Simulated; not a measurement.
Sn on the Ru site in hcp Ru (start: the Ru site; 48-site cell, 4×4×4 shifted sampling), host crystal and elements as references (Δμ(Ru) = 0.00 eV, Δμ(Sn) = 0.00 eV; Sn taken from its element, since no compound that bounds it was computed at this level; only phases computed here count, gases as isolated molecules at 0 K). Computed with PBE, PAW (plane waves to 420 eV). In charge state 0 (not spin-polarised) the formation energy is 0.81 eV. The crystal has 7.26 × 10^22 Ru sites per cm³. Reference phases: beta tin, hcp Ru. The relaxation kept the symmetry of the site.

Task: Estimate the equilibrium concentration at 1100 K in the dilute limit, leaving out vibrational entropy and degeneracy.

Result: kT = 0.0948 eV; c = N exp(−E_f / kT) = 7.26 × 10^22 × exp(−8.5) ≈ 1 × 10^19 cm^-3. An error of 0.2 eV in E_f moves this by a factor of 8.
